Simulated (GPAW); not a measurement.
# A short convergence ladder for V (Im-3m, 1 atom in the cell)

```
CELL_PARAMETERS angstrom
     -1.50743     1.50743     1.50743
      1.50743    -1.50743     1.50743
      1.50743     1.50743    -1.50743
ATOMIC_POSITIONS crystal
  V  0.00000 0.00000 0.00000
```

Base method: PBE, GPAW PAW datasets PBE (gpaw-data 1.0.1) (plane waves; GPAW).

Base settings: mode = pw; ecut = 850 eV; xc = PBE; kpts = 11 11 11; mesh shift (steps) = 0 0 0; occupations.name = methfessel-paxton; occupations.width = 0.1 eV; occupations.order = 0; nbands = -5; convergence.density = 1e-05 e/electron.

The count of work is k-points × plane waves × bands × iterations; it is no time. Core times come from one kind of shared machine, to one figure; runs under 30 s give none.

**The size of a vacancy's supercell**

On V (Im-3m, 2 atoms in the cell), and larger cells.

Steps: 2 x 1 x 1 supercell, one V atom taken out, nothing relaxed; 2 x 2 x 1 supercell, one V atom taken out, nothing relaxed; and so on, with the mesh thinned in proportion.

Only quantities that move along the ladder and can be compared are tabulated.

```csv
atoms,unrelaxed vacancy energy (eV),count of work / last,core time / last (rough)
2,2.036,0.63,0.9
4,2.566,1.8,2
8,2.827,1.0,1
```

Smallest size that holds the unrelaxed vacancy energy within 0.1 eV: not settled: the last two steps still differ by 0.26 eV, over half the tolerance, so the ladder does not show it.

On the base run: the starting cell has typed, rounded lattice constants, without a prior relaxation at this level. Its lattice was rescaled by up to half a per cent. Spin polarisation is off.
